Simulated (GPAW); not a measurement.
GPAW is run on Na₃Tl (Fm-3m, 4 atoms in the cell), and the run fails. The aim is a self-consistent single point with DFT LDA (Perdew-Wang 92), plane waves, GPAW PAW datasets LDA (gpaw-data 1.0.1).

Cell that was meant: a = 5.5093 Å, b = 5.5093 Å, c = 5.5093 Å, α = 60.00°, β = 60.00°, γ = 60.00°.

Part of the input:

```python
calc = GPAW(mode=PW(850),
            xc='LDA',
            kpts={'size': (8, 8, 8), 'gamma': True},
            occupations={'name': 'fermi_dirac', 'width': 0.136},
            nbands=-12,
            convergence={'density': 1e-05, 'energy': 1e-05},
            symmetry={'symmorphic': False, 'tolerance': 0.0005},
```

Output (repeated stretches shortened):

```
Input parameters:
  convergence: {density: 1e-05,
                energy: 1e-05}
  kpts: {gamma: True,
         size: (8, 8, 8)}
  maxiter: 100
  mode: {ecut: 850.0,
         name: pw}
  nbands: -12
  occupations: {name: fermi_dirac,
                width: 0.136}
  symmetry: {symmorphic: False,
             tolerance: 0.0005}

species:
  Na:
    name: Sodium
    Z: 11.0
    valence: 7
    core: 4
    charge: 0.0
    file: Na.LDA.gz

    # Using partial waves for Na as LCAO basis

  Tl:
    name: Thallium
    Z: 81.0
    valence: 13
    core: 68
    charge: 0.0
    file: Tl.LDA.gz

    # Using partial waves for Tl as LCAO basis

Reference energy: -562943.963151  # eV

Spin-paired calculation

Convergence criteria:
 Maximum [total energy] change in last 3 cyles: 1e-05 eV / valence electron
 Maximum integral of absolute [dens]ity change: 1e-05 electrons / valence electron
 Maximum integral of absolute [eigenst]ate change: 4e-08 eV^2 / valence electron
 Maximum number of scf [iter]ations: 100

Symmetries present (total): 48
Symmetries with fractional translations: 0
512 k-points: 8 x 8 x 8 Monkhorst-Pack grid + [1/16,1/16,1/16]
29 k-points in the irreducible part of the Brillouin zone
       k-points in crystal coordinates                weights
   0:     0.00000000    0.00000000    0.00000000          1/512
   1:     0.12500000    0.12500000    0.00000000          6/512
   2:     0.12500000    0.12500000    0.12500000          8/512
   [... 7 lines left out ...]
          ...
  28:     0.50000000    0.50000000    0.50000000          4/512

Wave functions: Plane wave expansion
  Cutoff energy: 850.000 eV
  Number of coefficients (min, max): 6615, 6710
  Pulay-stress correction: 0.000000 eV/Ang^3 (de/decut=0.000000)

Traceback (most recent call last):
   [... frames left out ...]
ValueError: Unknown occupation number object name: fermi_dirac
```

Q: From the messages shown, name the fault and mend the input.

A: The fault is the value 'fermi_dirac' given for the occupations' name: GPAW does not know a smearing of this spelling. To fix it, write 'fermi-dirac' with a hyphen, or name another smearing that GPAW knows. The program stopped before any SCF iteration.

The sound input it was made from differs as follows (other fixes are possible):
```diff
-            occupations={'name': 'fermi_dirac', 'width': 0.136},
+            occupations={'name': 'methfessel-paxton', 'width': 0.136, 'order': 1},
```

With that input, the run converged in 21 iterations: free energy E − TS (from the program's reference atoms) -8.0049 eV; Fermi level (on the code's own zero) 1.99 eV; pressure -1.30 GPa (DFT LDA (Perdew-Wang 92), plane waves, GPAW PAW datasets LDA (gpaw-data 1.0.1)).

On the sound input: the starting cell comes from a database of computed structures (which also holds hypothetical and non-ambient phases and stackings), without a prior relaxation at this level. Spin-orbit coupling is off.
